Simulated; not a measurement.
```xyz
2
Lattice="0.0373 1.8117 1.8117 1.8117 0.0373 1.8117 1.8117 1.8117 0.0373" Properties=species:S:1:pos:R:3 pbc="T T T"
C      0.0003     0.0003     0.0003
C      0.9149     0.9149     0.9149
```

Method: PBE, rigid bands (plane waves, PAW, scalar-relativistic). Condition of this run: uniaxial stress along [111] of -33 GPa (compression positive) (the target of the relaxation). Geometry: cell and atoms relaxed with PBEsol, then loaded as said.

Question: Predict the conductivity mass (n e² τ/σ) of dilute electrons at 300 K, with σ taken along a cubic axis (x, y and z are equivalent).

Answer: 0.41 mₑ.

Question: What conductivity effective mass do dilute holes have at 300 K, again with σ along a cubic axis?

Answer: 0.48 mₑ.

Question: And the band gap?

Answer: 4.04 eV at this level; semilocal functionals usually fall short of the measured gap.

Under this stress the masses are not isotropic: along [111] electrons are lighter and holes heavier than across it. Rigid bands, one relaxation time for all states, no polarons. Spin-orbit coupling is left out. Geometry: cell and atoms relaxed with PBEsol.
